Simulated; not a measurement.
Worked example: relaxation of the atoms of rutile SnO₂ (P4₂/mnm, lowered to Cmm2 by displacing one Sn atom at the start; 6 atoms in the cell).

Method of the run: PBE (plane waves, PAW).

The change in words: one atom moved by 0.15 angstrom; relax: default → atoms; relax.f_tol: default → 0.05 eV/Å. Reference geometry:
```
CELL_PARAMETERS angstrom
      4.72578     0.00000     0.00000
      0.00000     4.72578     0.00000
      0.00000     0.00000     3.18043
ATOMIC_POSITIONS crystal
  Sn 0.00000 0.00000 0.00000
  Sn 0.50000 0.50000 0.50000
  O  0.30700 0.30700 0.00000
  O  0.80700 0.19300 0.50000
  O  0.19300 0.80700 0.50000
  O  0.69300 0.69300 0.00000
```

Reference input (self-consistent single point, DFT, PBE, plane waves, default PAW files): basis.ecutwfc = 420 eV; kpoints.mp_grid.grid = 5 5 8; hamiltonian.xc = pbe; hamiltonian.pseudopotentials = {kind: paw} (the program's default PAW files); scf.occupations.method = fermi_dirac; scf.occupations.width = 0.01 eV. This run's input differs from it in these lines:

```diff
@@ -7,3 +7,3 @@
   atoms:
-    - { symbol: Sn, position: [0.000000, 0.000000, 0.000000] }
+    - { symbol: Sn, position: [0.000000, 0.000000, 0.047163] }
     - { symbol: Sn, position: [0.500000, 0.500000, 0.500000] }
@@ -22,2 +22,4 @@
   occupations: { method: fermi_dirac, width: 0.01 }
+relax:
+  f_tol: 0.05
 output:
```

Log, with long lists cut:

```
   [... SCF lines of the steps left out ...]
relax step   1: F+E_penalty+E_count = -14317.54528766 eV  Δ(F+E_penalty+E_count) = +0.000e0 eV  max|allowed force component| = 3.518e0 eV/Å  Δτ_max = 0.0000 Å  (6 SCF iters, dr2 threshold 6.25e-5 eV, accepted)
relax step   2: F+E_penalty+E_count = -14317.73651480 eV  Δ(F+E_penalty+E_count) = -1.912e-1 eV  max|allowed force component| = 1.761e0 eV/Å  Δτ_max = 0.0481 Å  (6 SCF iters, dr2 threshold 1.00e-4 eV, accepted)
relax step   3: F+E_penalty+E_count = -14317.80965015 eV  Δ(F+E_penalty+E_count) = -7.314e-2 eV  max|allowed force component| = 3.816e-2 eV/Å  Δτ_max = 0.0761 Å  (6 SCF iters, dr2 threshold 1.00e-4 eV, accepted)
relax step   4: F+E_penalty+E_count = -14317.80965056 eV  Δ(F+E_penalty+E_count) = -4.092e-7 eV  max|allowed force component| = 3.814e-2 eV/Å  Δτ_max = 0.0000 Å  (3 SCF iters, accepted)
the relaxation is at rest under the 4 symmetry operations that the run kept from its start: a minimum is not shown …
Stability not checked: this state was not tested for a lower state beside it, because too few of the mixer's solves of this state at the end of the SCF gave a …
Free energy (F): -14317.809651 eV
Internal energy: -14317.809651 eV  (E = F + TS)
E sigma→0 (E₀):  -14317.809651 eV
Fermi energy:    10.303421 eV
--- Forces (eV/Å), atoms counted from 1 ---
  atom   1  Sn     0.00000000     0.00000000    -0.01768663
  atom   2  Sn     0.00000000     0.00000000     0.00711267
   [... lines left out ...]
    - { symbol: O, position: [0.3055762140008805, 0.3055762140008805, 0.00783658754984273] }
    - { symbol: O, position: [0.8054473790025057, 0.19455262099749426, 0.5078316324950944] }
    - { symbol: O, position: [0.19455262099749426, 0.8054473790025057, 0.5078316324950944] }
    - { symbol: O, position: [0.6944237859991194, 0.6944237859991194, 0.00783658754984273] }
```

The run converged.  The full log also holds: “iter 4 did not close the SCF: its close was put off for the readings that it lacked (scf_convergence_deferred on its scf_iter line)”. The full log also holds: “iter 5 did not close the SCF: its close was put off for the readings that it lacked (scf_convergence_deferred on its scf_iter line)”.

Summary of the result:
| Property | Value |
|---|---|
| Free energy E − TS (on the zero of these files) | -14317.8097 eV |
| Top of the valence band (on the code's own zero) | 9.64 eV |
| Gap on the k-point mesh | 1.33 eV |
| Pressure | 12.37 GPa |
| Largest force (vector length) | 0.054 eV/Å |
| Relaxation steps | 4 |

The starting cell has typed, rounded lattice constants, without a prior relaxation at this level. Its lattice was rescaled by up to half a per cent. For this run, on top of that: one atom moved by 0.15 angstrom. The relaxation keeps the symmetry of its start, so its end need not be a minimum. The program's pressure includes its estimate of the finite-basis (Pulay) stress. Without the estimate this run gives 11.52 GPa.

Cost on one core of a shared machine: roughly 40 s.

Keys are those of the program.
